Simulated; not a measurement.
Start of a relaxation of a bare Mo wire along [100], 5 atoms a period:

```xyz
5
Lattice="14.5000 0.0000 0.0000 0.0000 14.5000 0.0000 0.0000 0.0000 3.1600" Properties=species:S:1:pos:R:3 pbc="T T T"
Mo     5.6700     5.6700     1.5800
Mo     5.6700     8.8300     1.5800
Mo     7.2500     7.2500     0.0000
Mo     8.8300     5.6700     1.5800
Mo     8.8300     8.8300     1.5800
```

Method: PBE (plane waves to 420 eV, PAW). Mesh 1×1×20. No spin polarisation, so a magnetic state wasn't tested. One-dimensional cell, images about 11 Å apart. An idealised model, cut from the bulk lattice. Values not marked SOC lack spin–orbit coupling. Fermi–Dirac width 0.05 eV. Atoms and the period are free.

Q: What does it relax into, and how much energy is released?

A: The free energy falls by 3.346 eV a period.

```xyz
5
Lattice="14.5000 0.0000 0.0000 0.0000 14.5000 0.0000 0.0000 0.0000 3.5548" Properties=species:S:1:pos:R:3 pbc="T T T"
Mo     5.9846     5.9846     1.7774
Mo     5.9846     8.5154     1.7774
Mo     7.2500     7.2500     0.0000
Mo     8.5154     5.9846     1.7774
Mo     8.5154     8.5154     1.7774
```
